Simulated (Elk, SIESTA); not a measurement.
A SIESTA input for a self-consistent single point of SrP2Ru2 (I4/mmm, 5 atoms in the cell) (DFT, GGA PBEsol, numerical atomic orbitals TZP, PseudoDojo PBEsol standard norm-conserving potentials (rewritten from UPF to PSML)):

```
# files in the folder: Sr.psml P.psml Ru.psml (PseudoDojo PBEsol standard)
SystemName  Sr(PRu)2
SystemLabel siesta

NumberOfAtoms                5
NumberOfSpecies              3
%block ChemicalSpeciesLabel
  1 38 Sr
  2 15 P
  3 44 Ru
%endblock ChemicalSpeciesLabel
LatticeConstant              6.365903 Ang
%block LatticeVectors
    -0.316575669    0.316575669    0.894181077
     0.316575669   -0.316575669    0.894181077
     0.316575669    0.316575669   -0.894181077
%endblock LatticeVectors
AtomicCoordinatesFormat      Bohr
%block AtomicCoordinatesAndAtomicSpecies
     0.000000000    0.000000000    0.000000000  1
    -0.000000000    0.000000000   14.000231109  2
     0.000000000   -0.000000000    7.513431546  2
     3.808346162    0.000000000    5.378415664  3
     0.000000000    3.808346162    5.378415664  3
%endblock AtomicCoordinatesAndAtomicSpecies

XC.functional                GGA
XC.authors                   PBEsol
PAO.BasisSize                TZP
PAO.EnergyShift              0.005 Ry
MeshCutoff                   350 Ry
%block kgrid.MonkhorstPack
    7   0   0  0.0
    0   7   0  0.0
    0   0   7  0.0
%endblock kgrid.MonkhorstPack
OccupationFunction           MP
OccupationMPOrder            0
ElectronicTemperature        0.1 eV

MaxSCFIterations             150
SCF.Mixer.Method             Broyden
SCF.Mixer.Weight             0.25
SCF.Mixer.History            6
SCF.DM.Tolerance             1.0E-05
Diag.ParallelOverK           true
WriteForces                  true
Charge.Mulliken              end
```

Problem. Give the Elk input for the same structure, mesh, smearing and functional.

Solution. This is the input that was run; spellings and numerical settings could be chosen otherwise.

```
tasks
  0

xctype
  22

rgkmax
  7.5

gmaxvr
  14.0

nxoapwlo
  1

rmtscf
  0.85

stype
  0

swidth
  0.00367493

scale
  12.02981385

avec
   -0.3165756520    0.3165756520    0.8941810293
    0.3165756520   -0.3165756520    0.8941810293
    0.3165756520    0.3165756520   -0.8941810293

sppath
  'species/'

atoms
  3   : nspecies
  'Sr.in'   : spfname
  1   : natoms; atposl, bfcmt below
  0.0000000000  0.0000000000  0.0000000000    0.0 0.0 0.0
  'P.in'   : spfname
  2   : natoms; atposl, bfcmt below
  0.6507600000  0.6507600000  0.0000000000    0.0 0.0 0.0
  0.3492400000  0.3492400000  0.0000000000    0.0 0.0 0.0
  'Ru.in'   : spfname
  2   : natoms; atposl, bfcmt below
  0.2500000000  0.7500000000  0.5000000000    0.0 0.0 0.0
  0.7500000000  0.2500000000  0.5000000000    0.0 0.0 0.0

ngridk
  7 7 7
```

Basis, cutoffs, solver keys and any potentials are the target program's own. This input uses DFT, PBEsol, all-electron FP-LAPW, Elk's shipped species files, LAPW+lo basis.

The starting cell comes from a database of computed structures (which also holds hypothetical and non-ambient phases and stackings), without a prior relaxation at this level.
